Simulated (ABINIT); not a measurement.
**Short convergence ladders for HfO2 (cubic fluorite type, lowered to I4mm by a shifted Hf atom; 3 atoms in the cell)**

```
HfO2
1.0
    0.00000     2.53238     2.53238
    2.53238     0.00000     2.53238
    2.53238     2.53238     0.00000
Hf O
1 2
Direct
  0.00987   0.00987   0.99013
  0.25000   0.25000   0.25000
  0.75000   0.75000   0.75000
```

Base method: PBE, norm-conserving pseudopotentials (PseudoDojo nc-sr-05 PBE standard) (plane waves; ABINIT).

Base settings: pseudos = [Hf.upf, O.upf]; ecut = 42 Ha; occopt = 3; tsmear = 0.00073499 Ha; ngkpt = 4 4 4; nshiftk = 1; shiftk = 0 0 0; potentials = PseudoDojo nc-sr-05 PBE standard; nband = 17; kptopt = 1.

The count of work is k-points × plane waves × bands × iterations; it is no time. 

**Shifted k-point meshes**

In this ladder: shiftk = 0.5 0.5 0.5.

Shifted meshes do not hold Γ, so a gap read on them misses any band edge there.

Only quantities that move along the ladder and can be compared are tabulated.

```tsv
ngkpt	free energy less the last step's (meV/atom)	pressure (GPa)	largest difference of a force vector from the last step's (eV/Å)	gap on the mesh (eV)	count of work / last
2 2 2	-24.03	2.08	0.035	5.723	0.0082
4 4 4	-0.17	2.61	0.001	4.471	0.055
6 6 6	0.00	2.62	0.000	4.143	0.17
8 8 8	0.00	2.62	0.000	4.017	0.39
9 9 9	0.00	2.62	0.000	3.983	0.56
11 11 11	0.00	2.62	0.000	3.939	1.0
```

Coarsest ngkpt that holds the pressure within 0.2 GPa of the last step, with all finer ones: 4 4 4, at 0.055 of the last step's count of work; the step before is off by 0.54 GPa.

Coarsest ngkpt that holds the forces within 0.01 eV/Å of the last step, with all finer ones: 4 4 4, at 0.055 of the last step's count of work; the step before is off by 0.035 eV/Å.

**The width of Fermi-Dirac smearing**

The mesh stays at the base's, so the ladder's end is converged at best in this setting alone.

Only quantities that move along the ladder and can be compared are tabulated.

```csv
tsmear,free energy less the last step's (meV/atom),pressure (GPa),largest difference of a force vector from the last step's (eV/Å)
0.0367493 Ha,-154.38,8.03,0.073
0.0183747 Ha,-5.00,2.92,0.004
0.00734986 Ha,0.00,2.61,0.000
0.00367493 Ha,0.00,2.61,0.000
```

Widest tsmear that holds the pressure within 0.2 GPa of the last step, with all finer ones: 0.00734986 Ha; the step before is off by 0.30 GPa.

Widest tsmear that holds the free energy within 0.5 meV/atom of the last step, with all finer ones: 0.00734986 Ha; the step before is off by 5.0 meV/atom.

Widest tsmear that holds the forces within 0.005 eV/Å of the last step, with all finer ones: 0.0183747 Ha; the step before is off by 0.073 eV/Å.

On the base run: the starting cell has typed, rounded lattice constants, without a prior relaxation at this level. Its lattice was rescaled by up to half a per cent. One atom was moved a little off its site on purpose. Spin-orbit coupling is off.
